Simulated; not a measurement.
Adsorption energy and surface dipole of F on the 1x1 (0001) surface of corundum (cut with top plane Al), one in a 1x1 cell, started at the site 'hollow Al-O-O-O over O at depth 2.3 Å', worked from the runs' numbers; total energies count from the potentials' own zero.

Host crystal: corundum, with a band gap (PBE, scalar-relativistic without spin-orbit coupling).

All values below come from r2SCAN, at the PBE geometry (plane waves to 500 eV, PAW).

Slab: 21 atoms, 6.7 Å thick at the start under the adsorbate (thin: gaps and levels are the slab's own); k 6x6x1, smearing 0.01 eV, dipole-corrected; single point; no symmetry held, on the structure that PBE left; spin-polarised, ending with 1.0 μB a cell; orders that need a larger cell were not tried, no spin-orbit, no U, no dispersion correction. The slab shows no gap over 0.04 eV on its mesh. The program's check for a lower electronic state was not made. At the end it is bonded to Al. In PBE it is, or lies within 0.03 eV of, the lowest of the starts that converged; the order may differ at this level.

```json
[
 {"quantity": "slab with the adsorbate", "value": "-11985.797 eV"},
 {"quantity": "clean slab, same cell and mesh", "value": "-11176.738 eV"},
 {"quantity": "reference, ½ F2(g)", "value": "-806.853 eV"},
 {"quantity": "area of the cell", "value": "20.03 Å²"},
 {"quantity": "change of the step from the bottom to the top vacuum level", "value": "3.729 eV"}
]
```

Task: What is the adsorption energy against this reference?

Result: E(slab + adsorbate) − E(slab) − E(reference) = -2.21 eV, so in this state the adsorbate is more stable than in the reference, at a coverage of 4.99 a nm².

Task: What dipole does adsorption add to the slab along the outward normal (Helmholtz relation, ε₀ = 0.005526 e/(V·Å))?

Result: p = −ε₀·A·ΔV = -0.413 e·Å = -1.98 D; its negative end points to the vacuum, which raises the vacuum level.
